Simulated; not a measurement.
Start from GaS in the beta-GaS type structure (space group P6_3/mmc, No. 194; layered, stacked along the Cartesian z axis).

GaS has the hexagonal space group P6₃/mmc (No. 194), Pearson symbol hP8. Conventional cell: a = 3.5906 Å, b = 3.5906 Å, c = 15.4487 Å, α = 90.00°, β = 90.00°, γ = 120.00°. Ga on 4f is coordinated by 3 S at 2.341 Å (trigonal pyramidal). S on 4f has 3 Ga at 2.341 Å (trigonal pyramidal). (Neighbours: up to the widest gap in distance over summed covalent radii, below 1.35, at either atom; cation-cation and far metal-metal contacts left out.)

Method: PBE-D3(BJ) (PAW, no spin-orbit coupling).

Free-standing slabs (4 atom(s) a layer) normal to the stacking axis with 15 Å of vacuum; in-plane cell relaxed.

One change was made to it. Results:

| quantity | base | after |
|---|---|---|
| band gap | 1.56 eV | 1.77 eV |
| excess energy per area of both faces (slab less bulk energy over the cell's area: twice a surface energy) | – | 0.30 J/m² |
| smallest direct gap | 1.65 eV | 1.88 eV |

**Question.** What was done to the base?
A. 1 layer
B. 3 layers
C. 4 layers

**Answer.** C, 4 layers. For comparison, the band gap in the other runs: 1 layer gives 2.54 eV; 3 layers gives 1.88 eV.

Slab and bulk use different k-meshes, which limits the precision of the excess energy. Stability against distortions was not tested.
